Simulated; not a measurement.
```xyz
24
Lattice="5.6060 0.0000 5.6060 0.0000 5.6060 5.6060 -5.6079 -0.0019 5.6079" Properties=species:S:1:pos:R:3 pbc="T T T"
Ru     0.0000     2.8030     2.8030
Ru    -0.0009     2.8021     8.4100
Ru    -2.8039     2.8021     5.6069
Ru     2.8030     2.8030     5.6060
Fe     2.8030     0.0000     2.8030
Ru    -2.8039    -0.0009     2.8039
Ru     0.0000     0.0000     0.0000
Ru    -0.0009    -0.0009     5.6069
S      2.1844     0.6177     4.9309
S     -3.4302     0.6256     4.9868
S      3.4283     4.9785    11.8331
S     -2.1863     4.9864    11.8890
S      0.6192     4.9788    13.3894
S      0.6751     4.9874     7.7913
S     -0.6770     0.6167     9.0286
S     -0.6211     0.6253     3.4305
S     -0.6259     2.1771     6.2320
S     -0.6308     2.1722    11.8429
S      0.6290     3.4320     4.9770
S      0.6241     3.4271    10.5880
S     -2.1774     3.4222     9.0362
S      3.4208     3.4781     9.0276
S     -3.4226     2.1260     7.7923
S      2.1755     2.1820     7.7837
```

Computed with r2SCAN (plane waves to 500 eV, PAW). Spin–orbit coupling is left out; the runs are not spin-polarised. Its k-point mesh 4×4×4, Fermi–Dirac width 0.01 eV.

**Question.** Give the composition and order of this alloy cell, and its volume and bond lengths.

**Answer.** A 24-atom cell of (Ru,Fe)S2 started in the pyrite structure, site fractions Ru 0.875, Fe 0.125, short-range order -0.14 among the nearest mixed sites of the first mixed sublattice (0 is random, a negative value favours unlike neighbours), space group R-3 at the end, an ordered arrangement that its symmetry holds.
* **volume per atom**: 14.69 Å³
* **Ru–S bonds (within 1.22 times the sum of covalent radii)**: 2.356 Å on average, from 2.348 to 2.370 (42)
* **Fe–S bonds (within 1.22 times the sum of covalent radii)**: 2.300 Å on average, from 2.300 to 2.300 (6)
